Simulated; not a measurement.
Consider ZnS in the zinc blende structure (space group F-43m, No. 216; a = 5.443 Å). Axes: x, y, z lie along the cube axes.

(Cell as relaxed with PBE.)

Levels (PAW, earlier PAW set): PBE (420 eV, no SOC); PBEsol (420 eV, scalar-relativistic without spin-orbit coupling).

Each level relaxes its own structure.

```
base                      PBE    PBEsol
-------------------  --------  --------
volume per atom      20.16 Å³  19.22 Å³
lattice parameter a   5.443 Å   5.357 Å
band gap              2.01 eV   2.08 eV
```

The change: uniaxial strain ε_yy = +2.61 %, all other strain components held at zero; the atoms relax in the strained cell.

```tsv
quantity	PBE	PBEsol
valence-band top at Γ (three highest levels, from the VBM)	0.00, 0.00, -0.09 eV	___
shift of the gap caused by the change	-0.14 eV	___
valley order (the lowest conduction-band minima on the path, energy above the VBM, named in the base's zone)	Γ 1.87 eV; L along [1-1-1] 3.17 eV	___
```

Problem. What does PBEsol give?

Solution. 
- valence-band top at Γ (three highest levels, from the VBM), PBEsol: 0.00, 0.00, -0.10 eV
- shift of the gap caused by the change, PBEsol: -0.14 eV
- valley order (the lowest conduction-band minima on the path, energy above the VBM, named in the base's zone), PBEsol: Γ 1.94 eV; L along [1-1-1] 3.14 eV; X along [001] 3.16 eV; X along [010] 3.29 eV

They order the valleys differently; the two agree on the shift of the gap caused by the change. Neither level is exact; PBEsol is the comparison here, not a measurement.

Whether these cells are dynamically stable was not tested.
